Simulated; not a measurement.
```
Y
1.0
    3.65287     0.00000     0.00000
   -1.82643     3.16347     0.00000
    0.00000     0.00000    34.31383
Y
12
Direct
  0.00000   0.00000   0.00000
  0.33333   0.66667   0.08390
  0.00000   0.00000   0.16683
  0.33333   0.66667   0.25000
  0.00000   0.00000   0.33317
  0.33333   0.66667   0.41610
  0.00000   0.00000   0.50000
  0.66667   0.33333   0.58390
  0.00000   0.00000   0.66683
  0.66667   0.33333   0.75000
  0.00000   0.00000   0.83317
  0.66667   0.33333   0.91610
```

These are PBE (plane waves to 420 eV, PAW) values and carry that method's errors. Spin–orbit coupling is left out. Its k-point mesh 27×27×4, Fermi–Dirac width 0.1 eV.

Question: This stack holds a planar fault. Which, and at what energy?

Answer: 2 × I1 fault in 2H of Y, layers chhhhhchhhhh; about 30 mJ/m² each.
